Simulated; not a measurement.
```
CELL_PARAMETERS angstrom
      3.59184     0.00000     0.00000
     -1.79592     3.11062     0.00000
      0.00000     0.00000    25.90000
ATOMIC_POSITIONS crystal
  F  0.66667 0.33333 0.35562
  Ca 0.00000 0.00000 0.39278
  F  0.33333 0.66667 0.42938
  S  0.00000 0.00000 0.53089
  Zr 0.66667 0.33333 0.58806
  S  0.33333 0.66667 0.64535
```

Methods: PBE+D3(BJ) (plane waves to 420 eV, PAW); HSE06 (plane waves to 420 eV, PAW). Geometries and values that name no level are of the first. No spin–orbit coupling; PBE gaps are too small against experiment. Its k-point mesh 9×9×1, Fermi–Dirac width 0.01 eV. HSE06 ran on meshes of its own (9×9×1); its edges and gaps are taken over the mesh and over extra points off it, mostly where PBE has its edges. A dipole correction is on.

Problem. Name the layers and their stacking, and give its binding, gap and band alignment.

Solution. ZrS2 (1×1) on CaF2-ML (1×1), started at antiparallel, shifted by (2/3,1/3) (ZrS2 octahedral (1T); facing atoms over hollows or bridges; CaF2-ML a predicted or substrate-bound sheet, here free; layers strained to one cell).
- step of the vacuum level across the stack (top less bottom): -0.25 eV
- in-plane strain of ZrS2 against the same sheet relaxed alone: -1.6 %
- interaction energy of the frozen layers: -18.3 meV/Å²
- interaction energy without the D3 term at this geometry: +2.1 meV/Å²
- PBE gap over the mesh and listed points off it: 0.91 eV, indirect (lowest direct gap 1.66 eV)
- valence and conduction edges under the vacuum level of the lower face: 6.53 and 5.63 eV
- HSE06 gap at the same geometry: 1.68 eV
- valence and conduction offsets, upper less lower, from the shift of the potential inside the sheets: +2.35 and -3.87 eV
- pair of offsets from the separate layers' vacuum levels: +2.49 and -3.73 eV
- alignment: type I (straddling)
